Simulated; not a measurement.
SiO2 (Fd-3m, No. 227, 6 atoms in the cell; start COD 1010944; the formula has other measured phases) was calculated with G0W0@PBEsol (hard PAW, contour deformation).

The same calculation (at a fixed cell, not relaxed at this level and not confirmed as the measured one, 15.039 Å³/atom) with different numerical settings; throughout: k mesh 2×2×2:

```tsv
run	response cutoff (eV)	empty bands	quasiparticle gap on the mesh (eV)	quasiparticle gap at Γ (eV)	rough time
1	100	376	8.534	8.546	40 core-s
2	150	692	8.782	8.793	80 core-s
3	200	1065	8.926	8.937	5 core-min
4	250	1488	9.013	9.024	8 core-min
5	300	1956	9.074	9.084	20 core-min
```

In the column quasiparticle gap on the mesh (eV) the first row differs from the last by -0.540 and the next to last by -0.061.

The last row is no converged limit: other settings stay fixed.

The program is a quantum-chemistry and plane-wave code.
